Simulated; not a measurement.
The parent structure is TiB₂ (space group P6/mmm, No. 191).

```yaml
crystal:
  lattice:
    - [2.99392, 0.00000, 0.00000]
    - [-1.49696, 2.59281, 0.00000]
    - [0.00000, 0.00000, 3.15953]
  atoms:
    - { symbol: Ti, position: [0.00000, 0.00000, 0.00000] }
    - { symbol: B, position: [0.66667, 0.33333, 0.50000] }
    - { symbol: B, position: [0.33333, 0.66667, 0.50000] }
```

Cartesian axes are those of the cell as printed.

Calculations: LDA, spin-orbit coupling left out.

For the base:

The shortest interatomic distance comes out as 1.729 Å and the pressure is 0.0 GPa. The band gap is zero.

Modification: the cell is stretched by 2.50 % along x with no lateral relaxation; the atoms relax in the strained cell.

Task: What happens to the shortest interatomic distance, pressure, energy relative to the base and band gap?

Result: The shortest interatomic distance grows by 0.0046 Å to 1.733 Å; the pressure (mean of the normal stresses, compression positive) goes from zero to -6.9 GPa; the energy increases by 11 meV/atom; the band gap is still zero.

The mesh was chosen for an insulator and is coarse for the gapless case. Without a gap, meshes like the base's 13×13×10 leave anisotropic stresses uncertain by several tenths of a GPa, and small strain energies with them. No phonon test of stability was made. The final runs are not spin-polarised.
